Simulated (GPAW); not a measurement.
A self-consistent single point of TiIn (P4/mmm, 2 atoms in the cell) with GPAW.

Method: LDA (Perdew-Wang 92), GPAW PAW datasets LDA (gpaw-data 1.0.1) (plane waves; GPAW).

```yaml
crystal:
  lattice:
    - [2.96351, 0.00000, 0.00000]
    - [0.00000, 2.96351, 0.00000]
    - [0.00000, 0.00000, 4.23930]
  atoms:
    - { symbol: Ti, position: [0.50000, 0.50000, 0.50000] }
    - { symbol: In, position: [0.00000, 0.00000, 0.00000] }
```

Reference input (self-consistent single point, DFT PBEsol, plane waves, GPAW PAW datasets PBEsol (made by gpaw-setup)): mode = pw; ecut = 850 eV; xc = PBEsol; kpts = 15 15 10; mesh shift (steps) = 0 0 0; occupations.name = fermi-dirac; occupations.width = 0.1 eV; nbands = -8; convergence.density = 1e-05 e/electron; convergence.energy = 1e-05 eV/electron; symmetry.symmorphic = false; symmetry.tolerance = 0.0005. This run's input differs from it in these lines:

```diff
@@ -13,3 +13,3 @@
 calc = GPAW(mode={'name': 'pw', 'ecut': 850},
-            xc='PBEsol',
+            xc='LDA',
             kpts={'size': (15, 15, 10), 'gamma': True},
```

Its files differ too (potentials: GPAW PAW datasets LDA (gpaw-data 1.0.1)).

The program printed (abridged):

```
     iter     time        total  log10-change:
                         energy   eigst   dens
iter:   1 --:--:--   -11.819894
iter:   2 --:--:--   -11.768371   -1.39  -1.41
iter:   3 --:--:--   -11.518842   -1.33  -1.43
iter:   4 --:--:--   -11.504547   -3.07  -1.90
iter:   5 --:--:--   -11.503437   -2.32  -1.94
   [... 2 lines left out ...]
iter:   8 --:--:--   -11.478175   -4.41  -3.07
iter:   9 --:--:--   -11.478324   -5.28  -3.24
iter:  10 --:--:--   -11.477967   -4.24  -3.15
iter:  11 --:--:--   -11.478000   -5.08  -3.21
iter:  12 --:--:--   -11.477967c  -6.64  -3.78
iter:  13 --:--:--   -11.477961c  -7.29  -3.94
iter:  14 --:--:--   -11.477952c  -7.05  -3.95
iter:  15 --:--:--   -11.477939c  -6.73  -3.97
iter:  16 --:--:--   -11.477936c  -7.39  -4.03
iter:  17 --:--:--   -11.477940c  -7.11  -4.19
iter:  18 --:--:--   -11.477942c  -7.75c -4.25
iter:  19 --:--:--   -11.477938c  -7.05  -4.27
iter:  20 --:--:--   -11.477938c  -8.45c -4.84
iter:  21 --:--:--   -11.477938c  -7.85c -4.90
iter:  22 --:--:--   -11.477937c  -8.51c -5.16c
Converged after 22 iterations.

Dipole moment: (0.000000, 0.000000, 0.000000) |e|*Ang

Energy contributions relative to reference atoms: (reference = -183008.239481)

Kinetic:        +13.355936
Potential:      -10.944474
External:        +0.000000
XC:             -13.978156
Entropy (-ST):   -0.055032
Local:           +0.116272
SIC:             +0.000000
--------------------------
Free energy:    -11.505453
Extrapolated:   -11.477937

Showing only first 2 kpts
 Kpt  Band  Eigenvalues  Occupancy
  0    10      7.64526    2.00000
  0    11      8.29494    1.99874
  0    12      8.34542    1.99792
  0    13     10.80284    0.00000

  1    10      6.96623    2.00000
  1    11      8.34092    1.99801
  1    12      8.67837    1.94350
  1    13     10.74425    0.00000

Fermi level: 9.03217

No gap
No difference between direct/indirect transitions
Energy (eV): -11.477937

Forces in eV/Ang:
  0 Ti    0.00000    0.00000    0.00000
  1 In    0.00000    0.00000    0.00000

Stress tensor:
     0.030444     0.000000     0.000000
     0.000000     0.030444     0.000000
     0.000000     0.000000     0.032524
Stress (GPa, Voigt): [4.8776 4.8776 5.2108 0.     0.     0.    ]
```

The run converged in 22 iterations. GPAW prints stress with tension positive. Against the reference run the pressure goes from -1.24 to -4.99 GPa.

The starting cell comes from a database of computed structures (which also holds hypothetical and non-ambient phases and stackings), without a prior relaxation at this level. Its lattice was rescaled by a random factor within 2.5 % of one. Spin polarisation is off. With a pressure of about -5 GPa the cell is away from its equilibrium volume at this level.
